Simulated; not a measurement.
ZnSe under load (space group I-4m2), the program with PBE with spin-orbit coupling, rigid bands. Condition of this run: uniaxial stress along [001] of 4 GPa (compression positive) (the target of the relaxation). Band gap 1.06 eV, N_c = 8.42e17 cm⁻³ and N_v = 5.92e18 cm⁻³ at 300 K, conductivity masses along z (a = (0.00, 2.94, 2.50) Å; b = (2.94, 0.00, 2.50) Å; c = (2.94, 2.94, 0.00) Å) of 0.101 mₑ (electrons) and 0.186 mₑ (holes). Take k_BT = 0.02585 eV.

Question: What built-in voltage has an abrupt junction with N_A = 1e16 and N_D = 1e17 cm⁻³, all dopants ionised?

Answer: V_bi = E_g/e − (k_BT/e) ln(N_c N_v/(N_A N_D)) = 1.06 − 0.02585 × 8.51 = 0.84 V, for the computed gap.

Question: Find the intrinsic carrier density and the intrinsic Fermi level.

Answer: n_i = √(N_c N_v) exp(−E_g/2k_BT) = 2.23e18 × exp(−20.50) = 2.8e9 cm⁻³. The level lies (k_BT/2) ln(N_v/N_c) = 25 meV from mid-gap (positive towards the conduction band). Each 0.1 eV added to the gap lowers n_i by a factor of 6.9.

Question: What thermal injection velocity √(2k_BT/πm) limits a ballistic channel along the direction named?

Answer: 1.69e7 cm/s for electrons and 1.25e7 cm/s for holes, a ratio of √(m_h/m_e) = 1.36, for dilute carriers.

Rigid bands with the computed gap; masses take one relaxation time for all states. Geometry: cell and atoms relaxed with PBEsol.
